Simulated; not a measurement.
Output of an unnamed-code run (abridged):

```
WARN dft: RAYON_NUM_THREADS=1 ignored (pool sized by the plan → 1); use --threads N
Pseudopotentials: kind: paw
Pseudopotential: K, paw, valence charge 9
Pseudopotential: Rb, paw, valence charge 9
Pseudopotential: Ni, paw, valence charge 18
Pseudopotential: F, paw, valence charge 7
Crystal: 10 atoms, lattice volume = 176.102 Å³
Basis set: ecut = 420 eV, 3479 PW (Γ)
Bands: 55, of which v1, the nominal top of the filled ones, is band 44 counted from 1 (43 counted from 0)
Symmetry: 48 space group operations
Space group: Fm-3m (ITA 225), of the structure as read, at distance tolerance 5.6e-5 Å
Magnetic group: BNS 225.116 (UNI 1618), of the structure as read, at distance tolerance 5.6e-5 Å
k-points: 20 of 343
PAW frozen core: K, regenerated for the run's functional, and the local potential with it
PAW frozen core: Rb, regenerated for the run's functional, and the local potential with it
PAW frozen core: Ni, regenerated for the run's functional, and the local potential with it
PAW frozen core: F, regenerated for the run's functional, and the local potential with it
Initial density: superposition of atomic densities (chi_scale 0.1, normalization cell, long waves kept (reshape's long-wave potential 0.02 eV rms))
Starting moments: Σ|m| = 2 μB on 1 of 10 sites
Initial wavefunctions: pseudopotential atomic-orbital guess
Eigensolver: davidson
Functional: x = slater, c = lda
SCF iter   1: F=—  HF=-18395.300732 eV  |F-HF|=—  |Δ(HF+E_count)|=         —  Δρ=1.75e-1 (↑9.71e-2 ↓1.75e-1)  dr2=8.81e1  dr2_m=6.33e0  M=0.360 μB ∫|m|=0.372 μB  β_m=0.30  ethr=3.10e-3  ⟨swp⟩=10.8  Hψ=10827  notcnv=0
Mixer restart at iter 1: flushing history
all-band conjugate gradients solve this SCF's bands
preconditioner: auto → Kerker (q_TF=auto, 2.426 Å⁻¹)
spin=Collinear: Kerker preconditioning applied to the charge; magnetization (m = ρ↑ − ρ↓) channel mixes plain (no charge-response kernel on spin).
SCF iter   2: F=—  HF=-18383.918857 eV  |F-HF|=—  |Δ(HF+E_count)|=    1.14e1  Δρ=4.01e-2 (↑3.50e-2 ↓4.01e-2)  dr2=7.61e0  dr2_m=7.57e-1  M=1.000 μB ∫|m|=1.020 μB  β_m=0.33  ethr=3.10e-3  ⟨swp⟩=4.0  Hψ=6227  notcnv=0  defer=56
   [... lines left out ...]
SCF iter  13: F=—  HF=-18380.413963 eV  |F-HF|=—  |Δ(HF+E_count)|=   4.02e-6  S|Δr|=    0.00e0  Δρ=2.50e-5 (↑2.17e-5 ↓2.50e-5)  dr2=6.07e-6  dr2_m=1.22e-8  M=1.000 μB ∫|m|=1.044 μB  β_m=0.63  ethr=2.80e-8  ⟨swp⟩=2.0  Hψ=3769  notcnv=0  defer=142
SCF iter  14: F=—  HF=-18380.413962 eV  |F-HF|=—  |Δ(HF+E_count)|=   1.48e-6  S|Δr|=    0.00e0  Δρ=9.19e-6 (↑9.19e-6 ↓8.60e-6)  dr2=1.10e-6  dr2_m=6.71e-8  M=1.000 μB ∫|m|=1.044 μB  β_m=0.82  ethr=6.98e-9  ⟨swp⟩=2.5  Hψ=3035  notcnv=0  defer=142
SCF iter  15: F=—  HF=-18380.413961 eV  |F-HF|=—  |Δ(HF+E_count)|=   4.50e-7  S|Δr|=    0.00e0  Δρ=7.63e-6 (↑3.82e-6 ↓7.63e-6)  dr2=2.21e-7  dr2_m=6.96e-9  M=1.000 μB ∫|m|=1.044 μB  β_m=0.89  ethr=1.26e-9  ⟨swp⟩=2.0  Hψ=3000  notcnv=0  defer=142
SCF iter  16: F=-18380.413961 eV  HF=-18380.413961 eV  |F-HF|=3.63e-9  |Δ(HF+E_count)|=   4.63e-8  S|Δr|=    0.00e0  Δρ=1.68e-6 (↑1.08e-6 ↓1.68e-6)  dr2=1.20e-8  dr2_m=2.24e-10  M=1.000 μB ∫|m|=1.044 μB  ethr=1.15e-10  ⟨swp⟩=13.1  Hψ=9756  notcnv=0
SCF 1 converged in 16 iterations: F = -18380.413961 eV  dr2 = 1.20e-8
Stability not checked (fill_not_monotonic)
SCF converged after 16 iterations
Magnetization: 1.0000 μB (44.0000 up, 43.0000 down)
Absolute magnetization: 1.0435 μB (∫|ρ↑−ρ↓|, with the PAW one-centre terms)
Spin contamination: 0.0102 ħ² per cell (⟨S²⟩ above its minimum at these occupations)
Per-site moments (μB) at R_I (Å): [(0.0037062002317553096, 1.042688850885), (1.7960883237796468e-6, 1.3036568352569124), (1.7960883240092518e-6, 1.3036568352569127), (0.7555111015926472, 0.7924493991150001), (0.034738400984100366, [...]
Free energy (F): -18380.413961 eV
Harris-Foulkes:  -18380.413961 eV  (|F-HF|=3.63e-9)
Internal energy: -18380.394586 eV  (E = F + TS)
E sigma→0 (E₀):  -18380.407503 eV
Entropy (-TS):   -0.019375 eV (-1.938 meV/atom)
Fermi energy:    3.394920 eV
--- Per-component energies (eV) ---
  E_band       = -1006.742880
  E_kinetic    = 2137.680878
  E_local      = -11822.190148  (includes V_loc(G=0)·N_el)
  E_nonlocal   = 1458.211090
  E_hartree    = 4694.366750
  E_xc         = -940.442859
  E_vxc        = -1147.376911  (∫ρ·V_xc dr)
  E_paw        = -8468.830375  (= ΣΔE_a)
  E_vpaw       = -1021.813065  (= ΣTr[D̂ρ^β])
  E_aug_tail   = 0.011619  (compensation charges beyond the density's cutoff)
  E_ewald      = -5441.115190
  E_core_change = 1.913649  (= ΣΔE_core)
  E_smearing   = -0.019375  (= −TS)
  E_closure    = -0.000000  (closes the sum)
  Σ components = -18380.413961   (vs F -18380.413961, Δ=0.00e0)
--- Forces (eV/Å), atoms counted from 1 ---
  atom   1  K      0.00000000    -0.00000000     0.00000000
  atom   2  Rb     0.00000000    -0.00000000     0.00000000
  atom   3  Rb     0.00000000     0.00000000    -0.00000000
  atom   4  Ni     0.00000000    -0.00000000     0.00000000
  atom   5  F      0.00000000     0.72739857    -0.00000000
  atom   6  F     -0.00000000    -0.72739857    -0.00000000
  atom   7  F     -0.72739857     0.00000000     0.00000000
   [... lines left out ...]
--- Stress (GPa, compression-positive) ---
       -6.875843      -0.000000       0.000000
       -0.000000      -6.875843      -0.000000
        0.000000      -0.000000      -6.875843
  P = ⅓ Tr σ = -6.8758 GPa (-68.758 kbar)
  The stress holds the Pulay correction. Without it, at fixed plane waves, as pw.x and ABINIT print it: P = -7.4799 GPa
--- Band table (eV; the first three rows and the last of 40) ---
  k-point 0 ↑: bands = ["-100.1373", "-60.9058", "-60.9058", "-60.9058", "-24.0212", "-21.4225", "-21.3852", "-18.2395", "-17.8588", "-17.8588", "-17.8588", "-17.7506", "-17.7506", "-7.8028", "-7.8028", "-7.8028", "-5.6736", "-5.6736", "-5.6736", [...]
  k-point 1 ↑: bands = ["-100.1373", "-60.9058", "-60.9058", "-60.9058", "-24.0210", "-21.4201", "-21.3865", "-18.2478", "-17.8554", "-17.8554", "-17.8538", "-17.7544", "-17.7544", "-7.8060", "-7.8025", "-7.8025", "-5.6583", "-5.6583", "-5.6414", [...]
  k-point 2 ↑: bands = ["-100.1373", "-60.9058", "-60.9058", "-60.9057", "-24.0205", "-21.4138", "-21.3904", "-18.2660", "-17.8467", "-17.8467", "-17.8431", "-17.7641", "-17.7641", "-7.8133", "-7.8017", "-7.8017", "-5.6181", "-5.6181", "-5.5665", [...]
  k-point 19 ↓: bands = ["-99.1628", "-59.9641", "-59.9641", "-59.9641", "-24.0148", "-21.4007", "-21.3991", "-18.2084", "-17.7915", "-17.7894", "-17.7729", "-17.6941", "-17.6812", "-7.8008", "-7.7870", "-7.7831", "-5.5816", "-5.5475", "-5.5265", [...]
```

The structure:

```xyz
10
Lattice="0.0000 4.4488 4.4488 4.4488 0.0000 4.4488 4.4488 4.4488 0.0000" Properties=species:S:1:pos:R:3 pbc="T T T"
K      4.4488     4.4488     4.4488
Rb     6.6732     6.6732     6.6732
Rb     2.2244     2.2244     2.2244
Ni     0.0000     0.0000     0.0000
F      4.4488     6.9766     4.4488
F      4.4488     1.9211     4.4488
F      1.9211     4.4488     4.4488
F      6.9766     4.4488     4.4488
F      4.4488     4.4488     6.9766
F      4.4488     4.4488     1.9211
```
Moments meant for the start (each program seeds them in its own way; μB, in the order of the atoms K Rb Rb Ni F F F F F F): 0.0 0.0 0.0 2.0 0.0 0.0 0.0 0.0 0.0 0.0.

Task: Reconstruct the input of this run.

Result: Other spellings and defaults could give the same log, and not every line can be read from it. The input that was run (DFT, LDA (PW92), plane waves, default PAW files made with PBE):

Unnamed-code input:
```yaml
crystal:
  lattice:
    - [0.000000, 4.448820, 4.448820]
    - [4.448820, 0.000000, 4.448820]
    - [4.448820, 4.448820, 0.000000]
  atoms:
    - { symbol: K, position: [0.500000, 0.500000, 0.500000] }
    - { symbol: Rb, position: [0.750000, 0.750000, 0.750000] }
    - { symbol: Rb, position: [0.250000, 0.250000, 0.250000] }
    - { symbol: Ni, position: [0.000000, 0.000000, 0.000000], spin: 2.0 }
    - { symbol: F, position: [0.784090, 0.215910, 0.784090] }
    - { symbol: F, position: [0.215910, 0.784090, 0.215910] }
    - { symbol: F, position: [0.784090, 0.215910, 0.215910] }
    - { symbol: F, position: [0.215910, 0.784090, 0.784090] }
    - { symbol: F, position: [0.784090, 0.784090, 0.215910] }
    - { symbol: F, position: [0.215910, 0.215910, 0.784090] }
basis:
  ecutwfc: 420.0
kpoints:
  mp_grid:
    grid: [7, 7, 7]
hamiltonian:
  xc: lda
  pseudopotentials:
    kind: paw
magnetization:
  spin_polarized: true
scf:
  occupations:
    method: cold
    width: 0.1
output:
  forces: true
  eigenvalues: true
  stress: true
```

The starting cell comes from a database of computed structures (which also holds hypothetical and non-ambient phases and stackings), without a prior relaxation at this level. With one magnetic atom in the cell only a parallel order is possible. With a pressure of about -7 GPa the cell is away from its equilibrium volume at this level. The unnamed code's pressure includes its estimate of the finite-basis (Pulay) stress. Without the estimate this run gives -7.48 GPa.

The unnamed code is an electronic-structure program.
